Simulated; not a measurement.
Band structure of TiN2 (I4/mcm, 6 atoms in the cell).

```
TiN2
1.0
   -2.17406     2.17406     2.66190
    2.17406    -2.17406     2.66190
    2.17406     2.17406    -2.66190
Ti N
2 4
Cartesian
  0.00000   0.00000   1.33095
  0.00000   0.00000   3.99286
  1.68481   0.48925   0.00000
  0.48925   1.68481   2.66190
  1.68481  -0.48925   2.66190
  0.48925   2.66330   0.00000
```

Level of theory: PBEsol, PAW files made with PBE (plane waves).

Settings: kpoints.mp_grid.grid = 9 9 9; hamiltonian.xc = pbesol; hamiltonian.pseudopotentials = {kind: paw} (the program's default PAW files); scf.occupations.method = fermi_dirac; scf.occupations.width = 0.1 eV; kpoints.band_path.npoints = 8.

The starting cell comes from a database of computed structures (which also holds hypothetical and non-ambient phases and stackings), without a prior relaxation at this level. Spin polarisation is off, so a magnetic state, if there is one, cannot be reached.

Levels in eV from the Fermi level, bands 19 to 26:
| point | 19 | 20 | 21 | 22 | 23 | 24 | 25 | 26 |
|---|---|---|---|---|---|---|---|---|
| Γ | -1.85 | -1.09 | -0.96 | -0.96 | -0.49 | 2.75 | 2.88 | 2.88 |
| X | -3.25 | -2.95 | -1.03 | -0.71 | 0.21 | 2.26 | 2.77 | 3.40 |
| Y | -3.59 | -1.45 | -0.80 | 0.51 | 1.85 | 1.87 | 1.98 | 2.08 |
| S | -3.54 | -1.03 | -0.98 | 1.05 | 1.53 | 1.76 | 2.09 | 2.15 |
| Z | -3.50 | -0.84 | -0.84 | 1.04 | 1.60 | 1.76 | 2.25 | 2.35 |
| S1 | -3.54 | -1.03 | -0.98 | 1.05 | 1.53 | 1.76 | 2.09 | 2.15 |
| N | -1.62 | -1.62 | -1.52 | -1.52 | 2.05 | 2.05 | 2.62 | 2.62 |
| P | -1.97 | -1.97 | -1.81 | -1.81 | 1.88 | 1.88 | 2.73 | 2.73 |
| Y1 | -3.59 | -1.45 | -0.80 | 0.51 | 1.85 | 1.87 | 1.98 | 2.08 |

Bands cross the Fermi level along this path, so the cell is metallic at this level.

Keys are those of the program.
